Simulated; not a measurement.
Related cells compared by their band gap.

Cell A: Al2O3 (corundum, R-3c), 10 atoms in the cell, k-point mesh 8×8×8 on the run's own vectors.
```xyz
10
Lattice="-2.4039 4.1637 0.0000 -4.8079 0.0000 0.0000 -2.4039 1.3879 4.3742" Properties=species:S:1:pos:R:3 pbc="T T T"
Al    -2.4039     1.3879     2.4335
Al    -7.2118     4.1637     1.9407
Al    -4.8079     2.7758     4.1278
Al    -4.8079     2.7758     0.2464
O     -3.8759     1.3879     1.0936
O     -5.7399     4.1637     3.2807
O     -6.4759     2.6626     1.0936
O     -3.1399     2.8890     3.2807
O     -4.0719     4.2769     1.0936
O     -5.5438     1.2747     3.2807
```

Cell B: TiO2 (rutile, P4₂/mnm), 6 atoms in the cell; spin state with PBE: run without spin, k-point mesh 12×8×8 on the run's own vectors.
```cif
data_O4Ti2
_chemical_formula_sum 'Ti2 O4'
_space_group_name_H-M_alt 'P42/mnm'
_space_group_IT_number 136
_space_group_name_Hall '-P 4n 2n'
_cell_length_a 4.64356
_cell_length_b 4.64356
_cell_length_c 2.96367
_cell_angle_alpha 90.000
_cell_angle_beta 90.000
_cell_angle_gamma 90.000
loop_
_atom_site_label
_atom_site_type_symbol
_atom_site_symmetry_multiplicity
_atom_site_Wyckoff_symbol
_atom_site_fract_x
_atom_site_fract_y
_atom_site_fract_z
_atom_site_occupancy
Ti1 Ti 2 b 0.00000 0.00000 0.50000 1
O1 O 4 g 0.30512 0.30512 0.50000 1
```

Cell C: SrTiO3 (cubic perovskite, Pm-3m), 5 atoms in the cell; spin state with PBE: run without spin, k-point mesh 10×10×10 on the run's own vectors.
```cif
data_O3SrTi
_chemical_formula_sum 'Sr1 Ti1 O3'
_space_group_name_H-M_alt 'Pm-3m'
_space_group_IT_number 221
_space_group_name_Hall '-P 4 2 3'
_cell_length_a 3.93654
_cell_length_b 3.93654
_cell_length_c 3.93654
_cell_angle_alpha 90.000
_cell_angle_beta 90.000
_cell_angle_gamma 90.000
loop_
_atom_site_label
_atom_site_type_symbol
_atom_site_symmetry_multiplicity
_atom_site_Wyckoff_symbol
_atom_site_fract_x
_atom_site_fract_y
_atom_site_fract_z
_atom_site_occupancy
Sr1 Sr 1 a 0.00000 0.00000 0.00000 1
Ti1 Ti 1 b 0.50000 0.50000 0.50000 1
O1 O 3 c 0.00000 0.50000 0.50000 1
```

All numbers come from an electronic-structure code, plane waves with PAW, its PAW set soft_1, cutoff 420 eV, 500 eV for r2SCAN. The structures are at rest with PBE; other levels are single points on them. Neutral cells; Fermi-Dirac smearing of at most 0.05 eV in the solids, energies taken to zero width. The lattices are those relaxed with PBE, so at other levels the solids can be strained, which adds to the spread. No structure search was made; lower ones may exist. The runs are scalar-relativistic, without spin-orbit coupling. A dispersion term ran beside these levels; it doesn't touch the electrons. Gaps are highest filled to lowest empty Kohn-Sham level on the run's k-point mesh, states of defects and surfaces included; edges off the mesh make the true gap smaller, and under 0.08 eV counts as none; a gap is called direct where the least direct separation is within 0.02 eV of it.

**Question.** Give the band gap (eV) at the level r2SCAN, cell by cell.

**Answer.** 
```
cell           r2SCAN
----  ---------------
A       6.74 (direct)
B       2.19 (direct)
C     2.21 (indirect)
```

With r2SCAN the value is lowest for B and highest for A.

**Question.** How do the other levels compare?

**Answer.** 
```
cell              PBE
----  ---------------
A       5.86 (direct)
B       1.86 (direct)
C     1.85 (indirect)
```

With PBE the value is lowest for C and highest for A.
